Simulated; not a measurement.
Partial pair distribution functions of a relaxed model of amorphous silicon carbide (Si₄₀C₂₄), broadened by 0.06 Å; density 2.99 g/cm³. Level of theory: PBE, scalar-relativistic without spin-orbit coupling (plane waves to 420 eV, PAW).

The cell was made by melting and quenching with the CHGNet potential and then relaxed with DFT. The hot cell started wider than the set density and was brought back towards it in steps. It is the lowest in DFT energy of 2 quenches. It is a model cell: composition and starting density were chosen by hand, and all elements were melted together. No dispersion term was used. A short ab initio anneal came between quench and relaxation. Its density started from a set value of 2.99 and ended at 2.99 g/cm³. The quench (nominally 1100 K/ps over its main leg) was far faster than any real one, so the model tends to hold more defects than a real film. Values belong to this one cell and scatter from quench to quench. The volume was held where the preparation left it and the shape relaxed, at a PBE pressure of 9.2 GPa. Stress components on the final sampling reach 9.4 GPa. On a 2×2×2 Γ-centred mesh force components of up to 0.35 eV/Å stay, since the relaxation ran on one k-point at (1/4, 1/4, 1/4).

```tsv
r (Å)	g Si-C	g Si-Si	g C-C
1.30	0.00	0.00	0.00
1.40	0.00	0.00	0.38
1.50	0.00	0.00	2.31
1.60	0.00	0.00	1.03
1.70	0.35	0.00	0.03
1.80	4.30	0.00	0.00
1.90	8.19	0.00	0.00
2.00	2.64	0.00	0.00
2.10	0.31	0.10	0.00
2.20	0.01	0.88	0.00
2.30	0.00	1.93	0.00
2.40	0.06	1.65	0.00
2.50	0.13	0.67	0.00
2.60	0.07	0.46	0.10
2.70	0.28	0.81	0.76
2.80	0.67	1.43	1.40
2.90	1.04	1.71	2.10
3.00	0.79	1.87	3.53
3.10	0.93	2.19	3.27
3.20	1.20	1.39	2.31
3.30	1.28	1.17	1.51
3.40	1.36	1.30	0.90
3.50	1.23	1.07	0.47
3.60	1.38	0.79	0.32
3.70	1.05	0.79	0.27
3.80	1.16	0.84	0.48
3.90	1.25	0.90	0.70
4.00	1.15	0.97	0.75
4.10	0.77	0.63	0.67
4.20	0.77	0.52	0.79
4.30	0.92	0.58	0.83
4.40	0.97	0.61	0.60
4.50	0.87	0.85	0.75
```

Within 2.20 Å each Si has 2.17 C neighbours on average.
